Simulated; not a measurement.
A geometry from early in the relaxation of H2O on the 1x1 (0001) surface of corundum (cut with top plane Al), one in a 1x1 cell, started at the site 'hollow Al-O-O-O over O at depth 2.3 Å'.

Host crystal: corundum, with a band gap (PBE, scalar-relativistic without spin-orbit coupling).

```xyz
23
Lattice="4.8088 0.0000 0.0000 -2.4044 4.1645 0.0000 0.0000 0.0000 27.5000" Properties=species:S:1:pos:R:3 pbc="T T T"
Al     2.4044     1.3882    10.3794
O      1.5165     2.8397    10.4714
O     -0.8131     4.0580    10.4714
O     -0.7034     1.4313    10.4714
Al     0.0000     0.0000    11.3378
Al     0.0000     2.7763    11.6260
O      0.7586     1.2920    12.6382
O     -1.6648     2.8615    12.6382
O      3.3105     0.0110    12.6382
Al     2.4044     1.3882    13.5459
Al     0.0000     0.0000    13.9541
O      3.9026     1.3772    14.8618
O      1.6648     2.6911    14.8618
O      1.6458     0.0962    14.8618
Al     0.0000     2.7763    15.8740
Al     2.4044     1.3882    16.1622
O      0.7034     4.1213    17.0286
O      0.8131     1.4946    17.0286
O     -1.5165     2.7130    17.0286
Al     0.0000     0.0000    17.1206
O     -0.8505     4.1429    18.8606
H     -0.2505     4.9129    19.0106
H     -0.2505     3.3729    19.0106
```

Model: 23-atom slab, 6.7 Å thick at the start under the adsorbate (thin: gaps and levels are the slab's own), 6x6x1 mesh, Fermi-Dirac 0.01 eV, dipole correction, one frame; no symmetry held; no spin, no spin-orbit, no U, no dispersion correction.

**Question.** Which of the free atoms feel forces over three tenths of the largest in PBE, and what are they? Held atoms (counted from 1): 1, 2, 3, 4, 5, 6, 7, 8, 9.

**Answer.** 

```csv
atom,Fx (eV/Å),Fy,Fz
O21,0.26,0.20,2.58
O19,-0.28,-1.04,-0.86
Al20,0.98,-0.01,0.78
O18,-0.23,0.88,-0.67
H23,-0.72,0.44,-0.49
O17,0.73,-0.01,-0.56
H22,-0.72,-0.46,-0.29
```
